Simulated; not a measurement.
How far to go with the k-point mesh at a smearing width of 0.05 eV: Hf (P-3m1, 2 atoms in the cell)

```
Hf
1.0
    1.60298    -2.77643     0.00000
    1.60298     2.77643     0.00000
    0.00000     0.00000     5.07525
Hf
2
Direct
  0.33333   0.66667   0.25985
  0.66667   0.33333   0.75000
```

Method: PBE, PAW files (plane waves).

Base settings: basis.ecutwfc = 420 eV; kpoints.mp_grid.grid = 12 12 7; hamiltonian.xc = pbe; hamiltonian.pseudopotentials = {kind: paw} (the program's default PAW files); scf.occupations.method = fermi_dirac; scf.occupations.width = 0.1 eV.

In this ladder: scf.occupations.width = 0.05 eV.

The second cell is the first with its lattice scaled by 0.98.

Only quantities that move along the ladder and can be compared are tabulated.

The count of work is k-points × plane waves × bands × iterations; it is no time. 

The starting cell has typed, rounded lattice constants, without a prior relaxation at this level. Its lattice was rescaled by up to half a per cent. One atom was moved a little off its site on purpose. The program's pressure includes its estimate of the finite-basis (Pulay) stress.

| kpoints.mp_grid.grid | free energy less the last step's (meV/atom) | energy of the compressed cell less the first (meV/atom) | pressure (GPa) | largest difference of a force vector from the last step's (eV/Å) | count of work / last |
|---|---|---|---|---|---|
| 4 4 3 | 23.10 | 31.30 | 0.19 | 0.017 | 0.0077 |
| 5 5 3 | -0.23 | 22.95 | -0.69 | 0.033 | 0.010 |
| 6 6 4 | 12.47 | 28.07 | 0.07 | 0.049 | 0.020 |
| 7 7 4 | 0.31 | 28.98 | 0.01 | 0.013 | 0.024 |
| 9 9 5 | -1.54 | 25.89 | -0.31 | 0.009 | 0.043 |
| 11 11 6 | 0.46 | 28.17 | -0.01 | 0.002 | 0.071 |
| 13 13 7 | 0.14 | 27.53 | -0.12 | 0.007 | 0.11 |
| 16 16 9 | 0.05 | 27.04 | -0.15 | 0.001 | 0.20 |
| 19 19 11 | 0.01 | 27.20 | -0.15 | 0.000 | 0.33 |
| 23 23 13 | -0.08 | 27.18 | -0.15 | 0.000 | 0.56 |
| 28 28 16 | 0.00 | 27.19 | -0.14 | 0.000 | 1.0 |

Coarsest kpoints.mp_grid.grid that holds the energy of the compressed cell less the first within 2 meV/atom of the last step, with all finer ones: 6 6 4, at 0.020 of the last step's count of work; the step before is off by 4.2 meV/atom.

Coarsest kpoints.mp_grid.grid that holds the forces within 0.005 eV/Å of the last step, with all finer ones: 16 16 9, at 0.20 of the last step's count of work; the step before is off by 0.007 eV/Å.

Coarsest kpoints.mp_grid.grid that holds the free energy within 1 meV/atom of the last step, with all finer ones: 11 11 6, at 0.071 of the last step's count of work; the step before is off by 1.5 meV/atom.

Keys are those of the program.
